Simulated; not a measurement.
Starting structure for the (10-12) surface of hcp Zr in its 1x1 cell, outermost plane spacing 1.27 Å in the ideal cut.

```
CELL_PARAMETERS angstrom
      3.23249     0.00000     0.00000
      0.00000     7.62078     0.00000
      0.00000     0.00000    27.00000
ATOMIC_POSITIONS crystal
  Zr 0.00000 0.70502 0.30071
  Zr 0.50000 0.02510 0.34760
  Zr 0.50000 0.43514 0.37104
  Zr 0.00000 0.75522 0.41794
  Zr 0.00000 0.16527 0.44138
  Zr 0.50000 0.48535 0.48828
  Zr 0.50000 0.89539 0.51172
  Zr 0.00000 0.21547 0.55862
  Zr 0.00000 0.62551 0.58206
  Zr 0.50000 0.94559 0.62896
  Zr 0.50000 0.35563 0.65240
  Zr 0.00000 0.67572 0.69929
```

These are PBE (plane waves to 420 eV, PAW) values and carry that method's errors.

Slab: 12 atoms, 10.8 Å thick at the start; k 12x5x1, smearing 0.1 eV, dipole-corrected; all atoms relaxed; symmetry of the start imposed; no spin, no spin-orbit, no U.

### Question
Which atoms move most when this structure relaxes, how far, and what energy is gained?

### Answer
the energy falls by 0.22 eV. Moves over a fifth of the largest (Å, atoms counted from 1):

```
atom    Δx     Δy     Δz
----  ----  -----  -----
Zr1   0.00  -0.08   0.17
Zr12  0.00   0.08  -0.17
Zr2   0.00  -0.15   0.03
Zr11  0.00   0.15  -0.03
Zr4   0.00  -0.07   0.05
Zr9   0.00   0.07  -0.05
Zr5   0.00  -0.03  -0.07
Zr8   0.00   0.03   0.07
```

Path of the relaxation:

```json
[
 {"step": "1", "E − E_final (eV)": "0.224", "largest force component (eV/Å)": "0.851"},
 {"step": "2", "E − E_final (eV)": "0.058", "largest force component (eV/Å)": "0.459"},
 {"step": "3", "E − E_final (eV)": "0.006", "largest force component (eV/Å)": "0.054"},
 {"step": "5", "E − E_final (eV)": "0.003", "largest force component (eV/Å)": "0.040"},
 {"step": "6", "E − E_final (eV)": "0.000", "largest force component (eV/Å)": "0.011"}
]
```
